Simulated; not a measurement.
GeTe under load (space group R3m), PBEsol with spin-orbit coupling, rigid bands. Condition of this run: biaxial stress xx = yy = -2 GPa (compression positive) (the target of the relaxation). Band gap 0.32 eV, N_c = 1.33e19 cm⁻³ and N_v = 1.92e19 cm⁻³ at 300 K, conductivity masses along x (a = (2.13, 1.23, 3.43) Å; b = (-2.13, 1.23, 3.43) Å; c = (0.00, -2.45, 3.43) Å) of 0.120 mₑ (electrons) and 0.154 mₑ (holes). Take k_BT = 0.02585 eV.

### Question
What built-in voltage has an abrupt junction with N_A = 1e17 and N_D = 1e18 cm⁻³, all dopants ionised?

### Answer
V_bi = E_g/e − (k_BT/e) ln(N_c N_v/(N_A N_D)) = 0.32 − 0.02585 × 7.85 = 0.12 V, for the computed gap.

### Question
What thermal injection velocity √(2k_BT/πm) limits a ballistic channel along the direction named?

### Answer
1.55e7 cm/s for electrons and 1.37e7 cm/s for holes, a ratio of √(m_h/m_e) = 1.13, for dilute carriers.

### Question
Find the intrinsic carrier density and the intrinsic Fermi level.

### Answer
n_i = √(N_c N_v) exp(−E_g/2k_BT) = 1.60e19 × exp(−6.19) = 3.3e16 cm⁻³. The level lies (k_BT/2) ln(N_v/N_c) = 5 meV from mid-gap (positive towards the conduction band). Each 0.1 eV added to the gap lowers n_i by a factor of 6.9.

Rigid bands with the computed gap; masses take one relaxation time for all states.
